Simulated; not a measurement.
Start from HfO₂ in the fluorite structure (space group Fm-3m, No. 225).

```
HfO2
1.0
    0.00000     2.52923     2.52923
    2.52923     0.00000     2.52923
    2.52923     2.52923     0.00000
Hf O
1 2
Direct
  0.00000   0.00000   0.00000
  0.25000   0.25000   0.25000
  0.75000   0.75000   0.75000
```

Cartesian axes are those of the cell as printed.

All numbers come from r2SCAN, PAW, 500 eV (without spin-orbit coupling).

For the base:

| Quantity | Value |
|---|---|
| Band gap | 4.30 eV |

The change: uniaxial stress, 3 GPa tension along z, with the cell and atoms free to relax against it.

Question: What happens to the strain response?

Answer: The strain response (xx, yy, zz) comes out as (−0.08, −0.08, +0.53) %.

Question: Estimate the effect on the band gap.

Answer: The band gap falls by 0.03 eV (4.30 eV → 4.27 eV).

Question: Predict the new energy relative to the base.

Answer: The energy increases by 0.5 meV/atom.

Spin-orbit coupling, missing from the scalar runs, can matter with Hf. Stability under load was not tested beyond the relaxation. This is not the structure that HfO2 has at room temperature and ambient pressure.
